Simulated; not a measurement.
Input:

End structure of the (110) surface of zinc-blende AlAs in its 1x1 cell (cut with top plane Al + As, bottom plane Al + As), outermost plane spacing 2.03 Å in the ideal cut:

```xyz
14
Lattice="4.0507 0.0000 0.0000 0.0000 5.7286 0.0000 0.0000 0.0000 28.5000" Properties=species:S:1:pos:R:3 pbc="T T T"
Al     2.0254     3.2207     8.6713
As     0.0000     4.3855     7.9517
Al     0.0000    -0.1095    10.1088
As     2.0254     1.3294    10.2152
Al     2.0254     2.7859    12.2425
As     0.0000     4.2320    12.2012
Al     0.0000    -0.0896    14.2502
As     2.0254     1.3442    14.2499
Al     2.0254     2.7857    16.2576
As     0.0000     4.2317    16.2988
Al     0.0000    -0.1100    18.3915
As     2.0254     1.3288    18.2844
Al     2.0254     3.2200    19.8286
As     0.0000     4.3847    20.5484
```

Slab: 14 atoms, Al7As7, 12.2 Å thick at the start; k 6x5x1, smearing 0.025 eV, dipole-corrected; single point; on the structure that PBE left under its start's symmetry; no spin, no spin-orbit, no U.

### Question
What is the computed electron affinity (the ionisation potential less the bulk band gap) (r2SCAN, at the PBE geometry)?

### Answer
3.77 eV

### Question
Estimate the surface energy (mean of both faces) that r2SCAN, at the PBE geometry returns for this input.

### Answer
0.86 J/m²

### Question
Give the ionisation potential (bulk valence edge below the top vacuum level) at the level r2SCAN, at the PBE geometry.

### Answer
5.62 eV
